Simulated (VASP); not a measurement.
GaN: stress against strain

GaN (zinc blende, F-43m, 11.432 Å³/atom and stress up to 0.18 GPa in the relaxed cell, cube axes along x, y and z) under an equal strain ε along x and y, with z held. r2SCAN in VASP (plane waves, PAW), 600 eV, 12×12×12 Γ-centred mesh, Gaussian smearing 0.05 eV; ions are relaxed, or left where forces stay under 0.02 eV/Å, within the symmetry of each cell. Stress is positive for a compressed cell.

Here s stands for strain and y for stress xx.

```
strain (%)  stress xx (GPa)
----------  ---------------
-1.50                  7.12
-1.00                  4.72
-0.50                  2.41
0.00                   0.18
0.50                  -1.97
1.00                  -4.03
1.50                  -6.01
3.00                      ?
```

Taking a straight line for y over the 7 complete rows: Means: s 0, y 0.346. About the means, the sum of products is -30.635 and the sum of squares of s is 7.0000; the slope is their ratio. Least squares gives y = 0.346 - 4.3764·s. Residuals (row less fit): 0.209, -0.002, -0.124, -0.166, -0.128, 0.000, 0.209; standard error 0.171 (degrees of freedom: 5). The slope gives the elastic constants C11 + C12 = 438 ± 6 GPa (± standard error of the fit, which holds the terms cut off).

Task: Estimate the missing y (s = 3.00); what did the run itself give?

Result: y = 0.346 - 4.3764 × 3.0 = -12.783 GPa. The calculation gives -11.41 GPa, 1.373 GPa above the prediction (7.4 % of the range of y in the table). The row lies outside the fitted rows, so this is an extrapolation. From the scatter of the fitted rows alone, a prediction at this place has a standard error of 0.267 GPa, so the miss is 5.1 times that.

A polynomial of degree 2 through the 12 other runs of the series gives -11.40 there, so most of the miss is curvature that the fit leaves out. GaN is here a metastable form; wurtzite is the usual one. Rows are the converged runs of the series near zero and its far end, less any whose ions stayed unrelaxed beside relaxed ones; series whose fitted rows scatter by over a few per cent of the range, as at a crossing or softening among them, aren't shown in this form. Most that stay on the fit to the last digits aren't either.
